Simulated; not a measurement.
Structure of amorphous Hf₁₄O₃₅Si₄ (periodic cell):

```
CELL_PARAMETERS angstrom
      8.91219     0.00000     0.00000
      0.00000     8.91219     0.00000
      0.00000     0.00000     8.91219
ATOMIC_POSITIONS crystal
  Hf 0.98078 0.91588 0.15542
  Hf 0.56082 0.77000 0.06493
  Hf 0.49787 0.90382 0.66112
  Hf 0.43747 0.50842 0.61770
  Hf 0.08608 0.56603 0.57218
  Hf 0.82832 0.49708 0.30014
  Hf 0.71159 0.14693 0.17044
  Hf 0.98839 0.18426 0.44154
  Hf 0.81951 0.05498 0.80371
  Hf 0.43161 0.46683 0.24103
  Hf 0.20770 0.42803 0.90996
  Hf 0.80655 0.48960 0.88680
  Hf 0.19289 0.83389 0.83920
  Hf 0.51544 0.27049 0.89358
  O  0.35943 0.69476 0.18793
  O  0.54609 0.30111 0.12895
  O  0.86005 0.65104 0.48284
  O  0.45655 0.33530 0.44358
  O  0.34660 0.33666 0.75116
  O  0.13397 0.65185 0.98154
  O  0.98093 0.93892 0.91444
  O  0.25618 0.60312 0.73742
  O  0.29806 0.20379 0.98142
  O  0.21075 0.45310 0.15553
  O  0.76478 0.22618 0.95790
  O  0.48115 0.04242 0.47900
  O  0.71839 0.68442 0.92917
  O  0.42855 0.81046 0.88804
  O  0.75478 0.91466 0.12832
  O  0.62301 0.59419 0.24030
  O  0.29409 0.15780 0.26973
  O  0.00386 0.46044 0.77230
  O  0.00682 0.41119 0.42440
  O  0.04940 0.71042 0.25434
  O  0.28241 0.94771 0.68100
  O  0.20811 0.93915 0.07695
  O  0.88732 0.46630 0.09341
  O  0.58513 0.07238 0.79896
  O  0.53371 0.69942 0.58380
  O  0.19596 0.18408 0.52328
  O  0.03661 0.78176 0.64972
  O  0.27810 0.55267 0.45187
  O  0.50049 0.01181 0.11656
  O  0.93440 0.94297 0.41084
  O  0.75786 0.89298 0.64818
  O  0.62766 0.42125 0.75946
  O  0.95674 0.12990 0.20385
  O  0.90217 0.17174 0.64525
  O  0.76235 0.28368 0.34592
  Si 0.35976 0.17261 0.44351
  Si 0.88928 0.82282 0.54265
  Si 0.18568 0.63870 0.15733
  Si 0.32650 0.07576 0.11171
```

Methods: PBE, scalar-relativistic without spin-orbit coupling; r2SCAN, scalar-relativistic without spin-orbit coupling; HSE06, scalar-relativistic without spin-orbit coupling. Neutral PBE cell, which sets geometry, pressure and energy: sampling: a 2×2×2 Γ-centred mesh; Fermi-Dirac width 0.02 eV; no spin polarisation. The usual formal charges leave 2 electrons over, so the level spacing at the Fermi energy parts defect or band states and needn't be the band gap. Exact exchange is cut at the faces of this 9 Å cell, which leaves hybrid gaps a finite-size error.

A CHGNet melt-quench gave the starting glass, which DFT then relaxed. O atoms were pushed apart during the dynamics, to hinder bonds among them. The hot cell started wider than the set density and was brought back towards it in steps. It is the lowest in DFT energy of 2 quenches. It is a model cell: composition and starting density were chosen by hand, and all elements were melted together. No dispersion term was used. Cooling ran many orders faster than in experiment, which tends to leave more defects and strain. One small periodic cell is one sample of the glass; other quenches scatter about these values. The volume was held where the preparation left it.

Question: Give the pressure, the energy against reference phases and the spacing of the highest filled and lowest empty levels.

Answer: 
The pressure on a 2×2×2 Γ-centred mesh is 1.52 GPa, the largest force and stress component on that mesh (the relaxation ran on the zone centre alone) is 0.36 eV/Å and 2.1 GPa and the energy relative to HfO2 (P2_1/c) + HfSiO4 (I4_1/amd) + silicon (lowest mix at this level among the phases computed, not always the ambient ones) comes out as 256 meV/atom. The level spacing at the Fermi energy on a 2×2×2 Γ-centred mesh (PBE) comes out as 0.80 eV, the level spacing at the Fermi energy at the zone centre (PBE) is 1.22 eV and the level spacing at the Fermi energy at the zone centre (r2SCAN) is 1.39 eV. The level spacing at the Fermi energy at the zone centre (HSE06) is 1.91 eV and the distance between the nearest levels spread over more than a fifth of the atoms or a third of the atoms of their main element (six at least) (PBE, zone centre) is 1.22 eV.

Question: At PBE and the zone centre, how localised are the states just below and above the Fermi level (participation number: the atoms over which a state spreads)?

Answer: The highest filled state is spread over 11.1 atoms' worth, largest on Hf11, with weights by element (charge in smoothed Voronoi cells) Hf 0.56, O 0.43, Si 0.01. The lowest empty state is spread over 15.3 atoms' worth, largest on Hf12, with weights by element (charge in smoothed Voronoi cells) Hf 0.62, O 0.38, Si 0.00.

Bonds are counted up to Hf-Hf 3.34 Å, Hf-O 2.58 Å, Hf-Si 2.89 Å, O-O 1.58 Å, O-Si 2.12 Å, Si-Si 2.60 Å. Two cations that share two anions don't count as bonded, nor two that share one unless they lie closer than Hf-Hf 3.25 Å, Hf-Si 2.81 Å, Si-Si 2.38 Å.

Added carriers, by PBE, scalar-relativistic without spin-orbit coupling run with an electronic-structure code on the zone centre alone. Charged cells keep the cell fixed and stand in a uniform background, with no image correction, at a width of 0.01 eV; where the count is odd the moment is locked at 1 μB, unless the neutral cell bore moments. Each starts from the undistorted neutral geometry alone. PBE's self-interaction favours spread-out carriers, so it can miss traps that a hybrid finds.

Question: What happens at PBE when the cell takes an extra electron and the atoms relax?

Answer: Relaxation lowers the charged cell by 0.36 eV. The largest moves are Hf14 0.24 Å, O46 0.22 Å, O25 0.18 Å, Hf12 0.18 Å. The level that holds the added charge spreads over 7.6 atoms' worth, most on Hf12 (weight 0.25): a partly localised carrier. Bonds broken: Hf12-O25. Made neutral again at that geometry, the cell lies +0.51 eV from the neutral start.

Question: What happens at PBE when the cell takes a hole and the atoms relax?

Answer: Relaxation lowers the charged cell by 0.65 eV. The largest moves are O31 0.66 Å, O36 0.62 Å, O16 0.45 Å, O40 0.34 Å. The level that was emptied spreads over 15.8 atoms' worth, most on Hf11 (weight 0.21): a partly localised carrier. Bonds broken: Hf13-O36. Bonds formed: Hf10-O31. Made neutral again at that geometry, the cell lies +0.47 eV from the neutral start (a closed shell was imposed there, with levels 0.52 eV apart, so this is an upper bound).

Question: What happens at PBE when the cell takes two holes and the atoms relax?

Answer: Relaxation lowers the charged cell by 2.47 eV. The largest moves are O49 0.45 Å, O37 0.43 Å, Hf11 0.41 Å, O16 0.41 Å. The level that was emptied spreads over 9.7 atoms' worth, most on Hf11 (weight 0.30): a partly localised carrier. Bonds broken: Hf8-O49. Bonds formed: Hf6-O34, Hf11-O37, Hf14-O43. Made neutral again at that geometry, the cell lies +1.25 eV from the neutral start (a closed shell was imposed there, with levels 0.20 eV apart, so this is an upper bound).

A PBE run started with 1 μB on atoms that lack a bond or may hold spare charge lost its moments; other starts weren't tried.
